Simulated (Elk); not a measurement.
**Input and output of a self-consistent single point for CsI (P1, 2 atoms in the cell) (Elk)**

Method of the run: PBE, all-electron FP-LAPW, Elk's shipped species files, APW+lo basis with extra local orbitals (Elk 10.2.4).

The input file:

```
tasks
  0

xctype
  20

tforce
  .true.

rgkmax
  7.5

gmaxvr
  18.0

lmaxapw
  10

lmaxo
  8

nxlo
  2

lorbcnd
  .true.

lradstp
  2

nrmtscf
  2.0

lmaxi
  4

stype
  0

swidth
  0.0001

maxscl
  100

avec
    8.8159692139    0.0000000000    0.0000000000
    0.0000000000    8.8159692139    0.0000000000
    0.0000000000    0.0000000000    8.8159692139

sppath
  'species/'

atoms
  2
  'Cs.in'
  1
  -0.0027700000  0.0029050000  0.0023880000    0.0 0.0 0.0
  'I.in'
  1
  0.5027700000  0.4970950000  0.4976120000    0.0 0.0 0.0

ngridk
  5 5 5
```

The program printed (abridged):

```
│ Elk code version 10.2.4 │

All units are atomic (Hartree, Bohr, etc.)

│ Ground-state run starting from atomic densities │

Lattice vectors :
   8.815969214       0.000000000       0.000000000
   0.000000000       8.815969214       0.000000000
   0.000000000       0.000000000       8.815969214

Unit cell volume      :    685.1887043
Brillouin zone volume :   0.3620173711

Muffin-tin inner radius fraction :   0.1000000000E-01

Nuclei treated as point charges

Species :    1 (Cs)
 parameters loaded from : Cs.in
 name : caesium
 nuclear charge    :   -55.00000000
 electronic charge :    55.00000000
 atomic mass :    242271.8144
 muffin-tin radius :    2.800000000
 number of radial points in muffin-tin :   1399
 atomic positions (lattice), magnetic fields (Cartesian) :
   1 :   0.00000000  0.00000000  0.00000000    0.00000000  0.00000000  0.00000000

Species :    2 (I)
 parameters loaded from : I.in
 name : iodine
 nuclear charge    :   -53.00000000
 electronic charge :    53.00000000
 atomic mass :    231332.6970
 muffin-tin radius :    2.600000000
 number of radial points in muffin-tin :   1199
 atomic positions (lattice), magnetic fields (Cartesian) :
   1 :   0.50554000  0.49419000  0.49522400    0.00000000  0.00000000  0.00000000

Total number of atoms per unit cell :    2

Spin treatment :
 spin-unpolarised

Number of Bravais lattice symmetries :   48
Number of crystal symmetries         :    1
Crystal has no inversion symmetry
Complex Hermitian eigensolver will be used

k-point grid :      5     5     5
k-point offset :    0.000000000       0.000000000       0.000000000
k-point set is reduced with full crystal symmetry group
Total number of k-points :      125

Muffin-tin radius times maximum |G+k| :    7.500000000
 using average radius
Maximum |G+k| for APW functions       :    2.777777778
Maximum (1/2)|G+k|²                   :    3.858024691
Maximum |G| for potential and density :    18.00000000
 potential will be trimmed for |G| > 2 gkmax
Constant for pseudocharge density :   13
Radial integration step length :    2

G-vector grid sizes :     54    54    54
Number of G-vectors :    67451

Maximum angular momentum used for
 APW functions                      :   10
 outer part of muffin-tin           :    8
 inner part of muffin-tin           :    4

Total nuclear charge    :   -108.0000000
Total core charge       :    72.00000000
Total valence charge    :    36.00000000
Total excess charge     :    0.000000000
Total electronic charge :    108.0000000

Effective Wigner radius, rₛ :    1.148416111

Number of empty states         :    8
Total number of valence states :   26
Total number of core states    :   72

Conduction state local-orbitals added automatically
Total number of local-orbitals :  227

Exchange-correlation functional :     20     0     0
 Perdew-Burke-Ernzerhof, Phys. Rev. Lett. 77, 3865 (1996)
 gradient requirement :    1
 generalised gradient approximation (GGA)

Smearing type :    0
 Gaussian
Smearing width :   0.1000000000E-03
Effective electronic temperature (K) :    31.57750248

Mixing type :    3
 Broyden mixing, J. Phys. A: Math. Gen. 17, L317 (1984)

Kohn-Sham potential initialised from atomic data

│ Self-consistent loop started │
│ Loop number : 1 │
 total energy                :     -14920.4726107
│ Loop number : 2 │
 total energy                :     -14920.3886952
RMS change in Kohn-Sham potential (target) :   0.8486160482E-01 (  0.1000000000E-05)
Absolute change in total energy (target)   :   0.8391546096E-01 (  0.1000000000E-03)
│ Loop number : 3 │
 total energy                :     -14919.7604100
RMS change in Kohn-Sham potential (target) :   0.7942122061E-01 (  0.1000000000E-05)
Absolute change in total energy (target)   :   0.6492640501     (  0.1000000000E-03)
│ Loop number : 4 │
 total energy                :     -14915.8267894
RMS change in Kohn-Sham potential (target) :   0.4854543194E-01 (  0.1000000000E-05)
Absolute change in total energy (target)   :    4.095936591     (  0.1000000000E-03)
│ Loop number : 5 │
 total energy                :     -14911.9309522
RMS change in Kohn-Sham potential (target) :   0.1806614755E-01 (  0.1000000000E-05)
Absolute change in total energy (target)   :    4.919821416     (  0.1000000000E-03)
│ Loop number : 6 │
 total energy                :     -14910.2801971
RMS change in Kohn-Sham potential (target) :   0.5211047067E-02 (  0.1000000000E-05)
Absolute change in total energy (target)   :    2.880710366     (  0.1000000000E-03)
│ Loop number : 7 │
 total energy                :     -14909.5838491
RMS change in Kohn-Sham potential (target) :   0.6450551497E-03 (  0.1000000000E-05)
Absolute change in total energy (target)   :    1.416525679     (  0.1000000000E-03)
│ Loop number : 8 │
 total energy                :     -14909.5122262
RMS change in Kohn-Sham potential (target) :   0.1335696827E-03 (  0.1000000000E-05)
Absolute change in total energy (target)   :   0.4257543164     (  0.1000000000E-03)
│ Loop number : 9 │
 total energy                :     -14909.5125408
RMS change in Kohn-Sham potential (target) :   0.3143553955E-04 (  0.1000000000E-05)
Absolute change in total energy (target)   :   0.1061239006     (  0.1000000000E-03)
│ Loop number : 10 │
 total energy                :     -14909.5114333
RMS change in Kohn-Sham potential (target) :   0.2567323021E-04 (  0.1000000000E-05)
Absolute change in total energy (target)   :   0.2763855433E-01 (  0.1000000000E-03)
│ Loop number : 11 │
 total energy                :     -14909.5077456
RMS change in Kohn-Sham potential (target) :   0.8113270855E-05 (  0.1000000000E-05)
Absolute change in total energy (target)   :   0.1059728921E-01 (  0.1000000000E-03)
│ Loop number : 12 │
 total energy                :     -14909.5073690
RMS change in Kohn-Sham potential (target) :   0.3683952927E-05 (  0.1000000000E-05)
Absolute change in total energy (target)   :   0.3025887630E-02 (  0.1000000000E-03)
│ Loop number : 13 │
 total energy                :     -14909.5071633
RMS change in Kohn-Sham potential (target) :   0.4979188402E-06 (  0.1000000000E-05)
Absolute change in total energy (target)   :   0.9622228190E-03 (  0.1000000000E-03)
│ Loop number : 14 │
 total energy                :     -14909.5071284
RMS change in Kohn-Sham potential (target) :   0.9025349977E-07 (  0.1000000000E-05)
Absolute change in total energy (target)   :   0.2754301531E-03 (  0.1000000000E-03)
│ Loop number : 15 │
 total energy                :     -14909.5071281
RMS change in Kohn-Sham potential (target) :   0.4571652744E-07 (  0.1000000000E-05)
Absolute change in total energy (target)   :   0.6916623170E-04 (  0.1000000000E-03)
Convergence targets achieved

│ Loop number : 16 │

Energies :
 Fermi                       :     0.672711096182E-01
 sum of eigenvalues          :     -9121.46511546
 electron kinetic            :      15841.0945636
 core electron kinetic       :      15412.6159243
 Coulomb                     :     -30376.1075570
 Coulomb potential           :     -24473.6857978
 nuclear-nuclear             :     -1065.26624931
 electron-nuclear            :     -34147.9968175
 Hartree                     :      4837.15550984
 Madelung                    :     -18139.2646581
 xc potential                :     -488.873881264
 exchange                    :     -368.672088678
 correlation                 :     -5.82204906461
 total energy                :     -14909.5071311

Density of states at Fermi energy :   0.8662806474E-05
 (states/Hartree/unit cell)

Estimated indirect band gap :   0.1371076503
 from k-point     53 to k-point      1
Estimated direct band gap   :   0.1391061091
 at k-point      1

Charges :
 core                        :    72.00000000
 valence                     :    36.00000000
 interstitial                :    4.035984426
 muffin-tins (core leakage)
  species :    1 (Cs)
   atom    1                 :    53.00664285     (  0.1230977530E-04)
  species :    2 (I)
   atom    1                 :    50.95737273     (  0.2010944374E-03)
 total in muffin-tins        :    103.9640156
 total calculated charge     :    107.9997709
 total charge                :    108.0000000
 error                       :   0.2290882632E-03

│ Self-consistent loop stopped │

Forces :
 species :    1 (Cs)
  atom :    1
   Hellmann-Feynman          :     0.00076372   -0.00079921   -0.00065773
   IBS                       :    -0.00048912    0.00051225    0.00042126
   total force               :     0.00027459   -0.00028696   -0.00023647
   total magnitude           :     0.00046224
 species :    2 (I)
  atom :    1
   Hellmann-Feynman          :     0.00190933   -0.00200088   -0.00164691
   IBS                       :    -0.00218392    0.00228785    0.00188338
   total force               :    -0.00027459    0.00028696    0.00023647
   total magnitude           :     0.00046224
```

The run converged in 16 iterations. The count includes the last loop, which Elk runs after its targets are met.

The starting cell comes from a database of computed structures (which also holds hypothetical and non-ambient phases and stackings), without a prior relaxation at this level. Its atoms were displaced at random from the sites of space group no. 221. Spin-orbit coupling is off. Values depend on the basis (sphere radii, cutoffs, local orbitals), which need not be converged.

Cost on one core of a shared machine: roughly 3 min.
